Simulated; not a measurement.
The parent structure is Cr in the bcc (W type) structure (space group Im-3m, No. 229; a = 2.849 Å; not spin-polarised; relaxed with 0.1 eV smearing). Axes: x, y, z lie along the cube axes.

All numbers come from DFT with PBE, PAW potentials and a 420 eV plane-wave cutoff, without spin-orbit coupling.

One thing is altered: the cell is compressed by 5.41 % along y with no lateral relaxation; the atoms relax in the strained cell.

### Question
Predict the stress tensor and what it implies for the stiffness.

### Answer
Stress of the strained cell less that of the base (GPa, compression positive):
```
    9.2     0.0     0.0
    0.0    31.5     0.0
    0.0     0.0     9.2
```

Then −Δσ_ii/ε with ε = -0.0541 gives secant stiffness values (nonlinear terms included at this strain): C22 ≈ 583 GPa, C12 ≈ 171 GPa and C23 ≈ 171 GPa.

As a check, the harmonic strain energy −½ V₀ Δσ:ε is 62 meV/atom; the computed energy rise is 58 meV/atom.

No phonon test of stability was made. The final runs are not spin-polarised. Real Cr is antiferromagnetic at low temperature and ambient pressure, an order that this cell doesn't hold.
